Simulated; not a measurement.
```
GaP
1.0
    0.02503     2.74551     2.74551
    2.74551     0.02503     2.74551
    2.74551     2.74551     0.02503
Ga P
1 1
Direct
  0.00057   0.00057   0.00057
  0.24943   0.24943   0.24943
```

These are r2SCAN with spin-orbit coupling, rigid bands (plane waves, PAW) values and carry that method's errors. Condition of this run: uniaxial stress along [111] of -2 GPa (compression positive) (the target of the relaxation). Geometry: cell and atoms relaxed with r2SCAN, then loaded as said.

**Question.** Predict the hole conductivity mass (n e² τ/σ) of dilute holes at 300 K, with σ the diagonal element σxx along a cubic axis. Is it the same in all directions?

**Answer.** 0.44 mₑ from σxx (σyy and σzz are equal). It isn't the same in all directions: the stress makes holes heavier along [111] than across it.

**Question.** What conductivity effective mass do dilute electrons have at 300 K, again from σxx?

**Answer.** 0.34 mₑ. Electrons are lighter along [111] than across it.

**Question.** And the band gap?

**Answer.** 1.79 eV at this level; semilocal functionals usually fall short of the measured gap.

Rigid bands, one relaxation time for all states, no polarons.
